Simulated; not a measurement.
Starting geometry of a relaxation of a model of amorphous In₉Ga₉Zn₉O₃₅F, as a machine-learned potential (CHGNet) left it. It is a model cell: composition and starting density were chosen by hand, and all elements were melted together. Formal charges leave 1 electron over.

```
CELL_PARAMETERS angstrom
      9.26560     0.00000     0.00000
      0.00000     9.26560     0.00000
      0.00000     0.00000     9.26560
ATOMIC_POSITIONS crystal
  In 0.23388 0.34037 0.29816
  In 0.18294 0.71341 0.19305
  In 0.45152 0.42996 0.58067
  In 0.57033 0.68003 0.85000
  In 0.62239 0.75701 0.46799
  In 0.93422 0.19817 0.17652
  In 0.76738 0.12814 0.52745
  In 0.16330 0.82041 0.86400
  In 0.93431 0.55519 0.97680
  Ga 0.27656 0.78076 0.54791
  Ga 0.97706 0.18822 0.76974
  Ga 0.58184 0.02582 0.76680
  Ga 0.56576 0.22667 0.22936
  Ga 0.08368 0.01604 0.45412
  Ga 0.89300 0.53082 0.33241
  Ga 0.50305 0.88473 0.11322
  Ga 0.31697 0.46909 0.00352
  Ga 0.08736 0.48293 0.60613
  Zn 0.90897 0.76722 0.63843
  Zn 0.82842 0.93554 0.93091
  Zn 0.78845 0.46289 0.68579
  Zn 0.41443 0.06046 0.42397
  Zn 0.55609 0.54873 0.20047
  Zn 0.27665 0.16338 0.71559
  Zn 0.84870 0.86618 0.25514
  Zn 0.26342 0.10005 0.04396
  Zn 0.58056 0.33383 0.87949
  O  0.94940 0.68424 0.20081
  O  0.24509 0.35152 0.61709
  O  0.18103 0.83423 0.37922
  O  0.89922 0.57022 0.55037
  O  0.49752 0.69058 0.06039
  O  0.91990 0.99310 0.10482
  O  0.69337 0.75424 0.67779
  O  0.42410 0.65048 0.51014
  O  0.98893 0.17224 0.56840
  O  0.12552 0.07254 0.84666
  O  0.79028 0.09398 0.78226
  O  0.32655 0.53339 0.21018
  O  0.90166 0.41301 0.15520
  O  0.57610 0.00240 0.56257
  O  0.26262 0.00314 0.56486
  O  0.93898 0.77071 0.85849
  O  0.22107 0.30071 0.06416
  O  0.72773 0.50893 0.88452
  O  0.64483 0.32060 0.63337
  O  0.08045 0.46589 0.39748
  O  0.54249 0.36144 0.09054
  O  0.74234 0.18522 0.30876
  O  0.44090 0.27808 0.39000
  O  0.45384 0.16135 0.83239
  O  0.63728 0.86056 0.26956
  O  0.12423 0.13731 0.29599
  O  0.16232 0.60871 0.97819
  O  0.27648 0.88853 0.05521
  O  0.44428 0.06570 0.19669
  O  0.14283 0.68425 0.66165
  O  0.42635 0.49095 0.83107
  O  0.68935 0.55724 0.35722
  O  0.98795 0.39284 0.78135
  O  0.89878 0.91712 0.46844
  O  0.61296 0.91345 0.93373
  F  0.38195 0.82309 0.76115
```

Level of theory: PBE, scalar-relativistic without spin-orbit coupling (plane waves to 420 eV, PAW). Sampling: the zone centre alone; Fermi-Dirac width 0.02 eV; collinear spin, started from a total moment of 1 μB (the moments died out). One k-point is coarse where levels lie close to the Fermi energy, as here: forces can move by some tenths of an eV/Å on a denser mesh. The cell is held.

Bonds are counted up to In-In 3.12 Å, In-Ga 2.90 Å, In-Zn 2.90 Å, In-O 2.84 Å, In-F 2.39 Å, Ga-Ga 2.68 Å, Ga-Zn 2.68 Å, Ga-O 2.42 Å, Ga-F 2.15 Å, Zn-Zn 2.68 Å, Zn-O 2.54 Å, Zn-F 2.15 Å, O-O 1.58 Å, O-F 1.48 Å, F-F 1.37 Å. Two cations that share two anions don't count as bonded, nor two that share one unless they lie closer than In-In 3.04 Å, In-Ga 2.82 Å, In-Zn 2.82 Å, Ga-Ga 2.61 Å, Ga-Zn 2.61 Å, Zn-Zn 2.61 Å.

What does the relaxation do?

The energy falls by 3 meV/atom in 11 steps, and the largest force component goes from 0.33 to 0.024 eV/Å. Self-consistency was reached. Stress components of up to 3.9 GPa stay. Mean coordination at one set of cut-offs (metal atoms count anions alone where O, N, F or Cl are present): In 5.33 to 5.44, Ga 4.44 to 4.44, Zn 4.22 to 4.44, O 3.54 to 3.63, F 2.00 to 2.00.

Which 6 atoms move most, and how (Å, apart from the cell's own change and a common shift)?


| atom | dx | dy | dz |
|---|---|---|---|
| Zn26 | -0.24 | -0.12 | 0.25 |
| O47 | 0.23 | 0.25 | -0.07 |
| O34 | -0.01 | -0.30 | -0.10 |
| O48 | 0.24 | -0.14 | -0.01 |
| O30 | 0.21 | 0.08 | -0.07 |
| O39 | 0.11 | -0.11 | -0.16 |
